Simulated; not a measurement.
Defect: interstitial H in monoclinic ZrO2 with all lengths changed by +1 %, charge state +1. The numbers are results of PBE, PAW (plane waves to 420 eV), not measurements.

Cell of 96 host sites held at the strained lattice (strain from the relaxed PBE one, atoms relaxed); the Γ point alone; Fermi-Dirac width 0.01 eV, spin-restricted; finite-size errors left in. Static, classical nuclei. The charge state is imposed; whether it is stable for some Fermi level was not computed. Sites that were not tried may lie lower.

The step: a direct jump of one H atom; the atom moves 1.11 Å along (0.06, 0.16, 0.13) of the unit cell; the moving atom starts with neighbours O at 0.99, O at 1.96 Å and ends with O at 0.98 Å. On the band's own sampling the forward barrier is 0.32 eV. Harmonic modes of the moving H atom alone, all others held, come from finite differences of 0.015 Å. The saddle point's order was not checked.

Which three frequencies does the atom have at the start and at the saddle point?

start 21.2, 26.8, 99.1 THz; saddle point 31.8i, 34.6 and 48.4 THz.

What attempt frequency and zero-point change of the barrier follow from these modes alone, and what classical rate at 1000 K?

ν = (21.2 × 26.8 × 99.1) / (34.6 × 48.4) ≈ 34 THz. The zero-point energy changes the barrier by h/2 × (82.9 − 147.2) THz = -0.133 eV. The classical rate is ν exp(−0.32/0.0862) ≈ 8e11 s⁻¹. One atom's modes give a rough prefactor, not that of the whole cell.
